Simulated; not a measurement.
**LiCl: thickness series**

The parent structure is LiCl in the rock salt structure (space group Fm-3m, No. 225).

```yaml
crystal:
  lattice:
    - [0.00000, 2.55614, 2.55614]
    - [2.55614, 0.00000, 2.55614]
    - [2.55614, 2.55614, 0.00000]
  atoms:
    - { symbol: Cl, position: [0.00000, 0.00000, 0.00000] }
    - { symbol: Li, position: [0.50000, 0.50000, 0.50000] }
```

Cartesian axes are those of the cell as printed.

Free-standing slabs (2 atom(s) a layer) normal to the z axis with 15 Å of vacuum; in-plane cell held at bulk.

Level of theory: plane-wave PAW DFT at the r2SCAN level (unnamed code 500 eV), spin-orbit coupling left out.

Notes on the quantities. layer's space group: with vacuum; excess energy per area of both faces: slab less bulk energy over the cell's area: twice a surface energy.

```json
[
 {"change": "base", "layer's space group": "–", "excess energy per area of both faces": "–", "band gap": "7.29 eV", "gap character": "–"},
 {"change": "1 layer", "layer's space group": "P4/mmm (No. 123)", "excess energy per area of both faces": "–", "band gap": "___", "gap character": "indirect, X → Γ"},
 {"change": "2 layers", "layer's space group": "P4/nmm (No. 129)", "excess energy per area of both faces": "___", "band gap": "___", "gap character": "indirect, Γ–X (73 % along) → Γ"},
 {"change": "3 layers", "layer's space group": "P4/mmm (No. 123)", "excess energy per area of both faces": "0.40 J/m²", "band gap": "6.63 eV", "gap character": "indirect, X → Γ"},
 {"change": "4 layers", "layer's space group": "P4/nmm (No. 129)", "excess energy per area of both faces": "___", "band gap": "6.72 eV", "gap character": "indirect, X → Γ"},
 {"change": "5 layers", "layer's space group": "P4/mmm (No. 123)", "excess energy per area of both faces": "0.39 J/m²", "band gap": "6.74 eV", "gap character": "indirect, X → Γ"},
 {"change": "6 layers", "layer's space group": "P4/nmm (No. 129)", "excess energy per area of both faces": "0.39 J/m²", "band gap": "6.75 eV", "gap character": "indirect, X → Γ"},
 {"change": "7 layers", "layer's space group": "P4/mmm (No. 123)", "excess energy per area of both faces": "0.39 J/m²", "band gap": "6.75 eV", "gap character": "indirect, X → Γ"}
]
```

What belongs in the blanks?


- 1 layer, band gap: 6.06 eV
- 2 layers, excess energy per area of both faces: 0.35 J/m²
- 2 layers, band gap: 6.64 eV
- 4 layers, excess energy per area of both faces: 0.38 J/m²

The excess energy carries the mismatch between the slab's and the bulk's meshes. Whether these cells are dynamically stable was not tested. Labels are those of the standard path for the cell's own space group.
